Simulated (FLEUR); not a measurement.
FLEUR is run on VS (P6_3/mmc, 4 atoms in the cell, anti-NiAs type with V on the 2c and S on the 2a sites), and the run fails. The aim is a self-consistent single point with DFT, PBEsol, all-electron FLAPW (FLEUR), scalar-relativistic valence.

Cell that was meant: a = 3.0800 Å, b = 3.0800 Å, c = 6.3011 Å, α = 90.00°, β = 90.00°, γ = 120.00°.

Part of the input:

```xml
   </comment>
   <calculationSetup>
      <cutoffs Kmax="4.0" Gmax="16.0" GmaxXC="16.0" numbands="0"/>
      <scfLoop itmax="80" minDistance="0.00001" maxIterBroyd="25" imix="anderson" alpha="0.05" precondParam="0.0" spinf="2.0"/>
      <coreElectrons ctail="T" frcor="F" kcrel="0" coretail_lmax="0"/>
      <xcFunctional name="PBEs" relativisticCorrections="F"/>
      <magnetism jspins="2"/>
```

Output, abridged:

```
inp.xml:8: Schemas validity error : Element 'scfLoop', attribute 'imix': [facet 'enumeration'] The value 'anderson' is not an element of the set {'straight', 'Broyden1', 'Broyden2', 'Anderson', 'Pulay', 'rPulay', 'pPulay', 'aPulay'}.
      Welcome to FLEUR        (www.flapw.de)
      MaX-Release 8.1          (www.max-centre.eu)
**************FLEUR-Error*****************
Error message: XML document cannot be validated against Schema.
Error occurred in subroutine: xml%ValidateDoc
Hint: If there are no details listed above this message use 'xmllint --xinclude --schema FleurInputSchema.xsd inp.xml'.
Error from PE:0/1
 Last known location:
```

Q: From the messages shown, name the fault and mend the input.

A: The fault is a value that the program does not accept: `imix` is a known attribute, but its values are case-sensitive, and "anderson" is not among them. To fix it, write "Anderson", as in the list of allowed values. The program stopped before any SCF iteration.

The sound input it was made from differs as follows (other fixes are possible):
```diff
-      <scfLoop itmax="80" minDistance="0.00001" maxIterBroyd="25" imix="anderson" alpha="0.05" precondParam="0.0" spinf="2.0"/>
+      <scfLoop itmax="80" minDistance="0.00001" maxIterBroyd="25" imix="Anderson" alpha="0.05" precondParam="0.0" spinf="2.0"/>
```

With that input, the run converged in 36 iterations: total energy -73304.1974 eV; Fermi level (on the code's own zero) 12.59 eV; size of the cell's spin moment 1.02 μB; site moments (μB, in the program's spheres or projections) V 0.49, V 0.49, S -0.01, S -0.01 (DFT, PBEsol, all-electron FLAPW (FLEUR), scalar-relativistic valence).

On the sound input: the starting cell comes from a database of computed structures (which also holds hypothetical and non-ambient phases and stackings), without a prior relaxation at this level. Its lattice was rescaled by a random factor within 2.5 % of one. The moments shrank to a small part of their start, a low-spin state that need not be the lowest. Values depend on the basis (sphere radii, cutoffs, local orbitals), which need not be converged.
